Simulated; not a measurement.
Unnamed-code run on SrClF (P4/nmm, 6 atoms in the cell): self-consistent single point.

Level of theory: HSE06, default PAW files made with PBE (plane waves; the unnamed code).

```xyz
6
Lattice="4.1259 0.0000 0.0000 0.0000 4.1259 0.0000 0.0000 0.0000 6.9579" Properties=species:S:1:pos:R:3 pbc="T T T"
Sr     2.0629     0.0000     1.4020
Sr     0.0000     2.0629     5.5559
F      0.0000     0.0000     0.0000
F      2.0629     2.0629     0.0000
Cl     2.0629     0.0000     4.4732
Cl     0.0000     2.0629     2.4847
```

Reference input (self-consistent single point, DFT, LDA (PW92), plane waves, default PAW files made with PBE): kpoints.mp_grid.grid = 7 7 4; hamiltonian.xc = lda; hamiltonian.pseudopotentials = {kind: paw} (the program's default PAW files); scf.occupations.method = methfessel_paxton; scf.occupations.width = 0.0037 Ry. This run's input differs from it in these lines:

Unnamed-code input:
```diff
@@ -14,5 +14,5 @@
 kpoints:
-  mp_grid: { grid: [7, 7, 4] }
+  mp_grid: { grid: [5, 5, 3] }
 hamiltonian:
-  xc: lda
+  xc: hse06
   pseudopotentials: { kind: paw }
```

Output (repeated stretches shortened):

```
   [... inner SCF lines left out ...]
SCF 1 stopped early in 2 iterations: F = -10878.085517 eV  dr2 = 1.19e-4
Functional: x = pbe(κ = 0.804, μ = 0.2195149727645171) + 0.25 (exact − pbe) at short range (hse, ω = 0.20786987370883472 Å⁻¹), c = pbe(β = 0.06672455060314922); HSE06 as pw.x's `hse` composes it (authors' and Libxc's form: `xc: wpbeh`)
Exchange kernel: α = 0.2500, screened, ω = 0.2079 Å⁻¹, Wigner–Seitz truncation, v(0) = 1045.8502 eV·Å³, q-mesh 5×5×3, nearest image of the exchange supercell L = 20.63 Å, pair-density grid 24×24×36, without the augmentation charges, whose exchange [...]
SCF 2 stopped early in 7 iterations: F = -10884.654048 eV  dr2 = 4.60e-7
hybrid outer 1: dexx = +1.294e-2 eV, tail = 1.40e-5 eV
Exchange kernel: α = 0.2500, screened, ω = 0.2079 Å⁻¹, Wigner–Seitz truncation, v(0) = 1045.8502 eV·Å³, q-mesh 5×5×3, nearest image of the exchange supercell L = 20.63 Å, pair-density grid 24×24×36, without the augmentation charges, whose exchange [...]
SCF 3 converged in 5 iterations: F = -10884.654152 eV  dr2 = 7.94e-11
hybrid outer 2: dexx = +2.687e-7 eV, tail = 7.02e-9 eV, Δε = 1.32e-3 eV (about 3.27e-5 eV left of the loop's levels), ΔF = 3.44e-3 eV/Å (tail 3.77e-4)
hybrid SCF converged: 2 outer / 12 inner (+2 warm-up), last move |dexx| = 2.69e-7 eV, tail = 7.02e-9 eV
Stability not checked (fock_operator)
Free energy (F): -10884.654152 eV
Frozen-core exchange: fock
Internal energy: -10884.654152 eV  (E = F + TS)
E sigma→0 (E₀):  -10884.654152 eV
Fermi energy:    7.236607 eV
--- Forces (eV/Å), atoms counted from 1 ---
  atom   1  Sr     0.00000000     0.00000000    -0.06421479
  atom   2  Sr     0.00000000     0.00000000     0.06421479
  atom   3  F      0.00000000     0.00000000    -0.00000000
  atom   4  F      0.00000000     0.00000000    -0.00000000
  atom   5  Cl     0.00000000     0.00000000     0.02626118
  atom   6  Cl     0.00000000     0.00000000    -0.02626118
--- Stress (GPa, compression-positive) ---
        0.567845       0.000000       0.000000
        0.000000       0.567845       0.000000
        0.000000       0.000000       0.705495
  P = ⅓ Tr σ = 0.6137 GPa (6.137 kbar)
  The stress holds the Pulay correction. Without it, at fixed plane waves, as pw.x and ABINIT print it: P = 0.5150 GPa
```

The run converged, with 14 iterations in all over 3 SCF loops. Against the reference run the pressure goes from -4.37 to 0.61 GPa, the largest force goes from 0.242 to 0.064 eV/Å and the gap on the mesh goes from 5.608 to 7.326 eV.

The starting cell comes from a database of published, mostly measured structures (it also holds non-ambient and calculated ones), without a prior relaxation at this level. The unnamed code's pressure includes its estimate of the finite-basis (Pulay) stress.

Cost on one core of a shared machine: roughly 2 min.
